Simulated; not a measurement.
Start from CaCl2 (space group Pnnm, No. 58; a = 6.197 Å, b = 6.420 Å, c = 4.125 Å). Axes: x, y, z lie along a, b, c of the conventional cell.

Perturbation: biaxial strain −3.92 %, plane normal [001], relaxed out of plane (Cartesian); in-plane vectors clamped, the third vector and the atoms free.

Levels (PAW): PBEsol (420 eV, no spin-orbit coupling); r2SCAN (500 eV, without spin-orbit coupling).

The geometry is relaxed with PBEsol.

| Item | Result |
|---|---|
| PBEsol lowest conduction level above the VBM at special points | Γ 5.35 eV; T 5.48 eV; Y 5.77 eV; S 5.77 eV |
| PBEsol pressure | 12.7 kbar |
| PBEsol width of the top valence band | 0.52 eV |

What does r2SCAN give at this geometry for the lowest conduction level above the VBM at special points, pressure and width of the top valence band?

The lowest conduction level above the VBM at special points changes from Γ 5.35 eV; T 5.48 eV; Y 5.77 eV; S 5.77 eV to Γ 6.03 eV; T 6.19 eV; Y 6.45 eV; S 6.46 eV; the pressure grows by 13.0 kbar to 25.7 kbar; the width of the top valence band stays essentially unchanged (0.52 eV against 0.50 eV).

Single points use the geometry relaxed with PBEsol. Their cutoffs differ, which shifts pressures a little. The levels and masses belong to the bands next to the band gap. Stability against distortions was not tested.
